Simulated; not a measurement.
The parent structure is NbN in the rock salt structure (space group Fm-3m, No. 225; a = 4.380 Å).

The other end (x = 1) is VN in the rock salt structure (space group Fm-3m, No. 225): 8.45 Å³/atom, gap zero.

Level of theory: DFT with PBEsol, PAW potentials and a 420 eV plane-wave cutoff, no spin-orbit coupling, earlier PAW set.

For the base:

The volume per atom comes out as 10.50 Å³.

The change: V replaces 50.0 % of the Nb, ordered in a cell of 8 atoms (starting symmetry Pmmn) and fully relaxed.

Starting cell:

```yaml
crystal:
  lattice:
    - [0.00000, -2.11619, -2.11619]
    - [-4.23238, 0.00000, 0.00000]
    - [0.00000, 4.23238, -4.23238]
  atoms:
    - { symbol: N, position: [0.00000, 0.00000, 0.00000] }
    - { symbol: N, position: [0.50000, 0.50000, 0.75000] }
    - { symbol: N, position: [0.00000, 0.00000, 0.50000] }
    - { symbol: N, position: [0.50000, 0.50000, 0.25000] }
    - { symbol: V, position: [0.00000, 0.50000, 0.00000] }
    - { symbol: Nb, position: [0.50000, 0.00000, 0.75000] }
    - { symbol: Nb, position: [0.00000, 0.50000, 0.50000] }
    - { symbol: V, position: [0.50000, 0.00000, 0.25000] }
```

Question: What happens to the volume per atom and mixing energy?

Answer: The volume per atom decreases by 0.976 Å³, from 10.50 Å³ to 9.53 Å³; the mixing energy is +0.02 eV/atom (to 0.01 eV only: unlike meshes or grids).

Each cell is one ordered arrangement of few atoms, which overstates ordering effects compared with a random alloy. No phonon test of stability was made. Starting moments died away, wholly or in part, for x(V) = 0.5, 8 atoms, Pmmn and Nb → V; another magnetic solution may exist. The final runs are not spin-polarised.
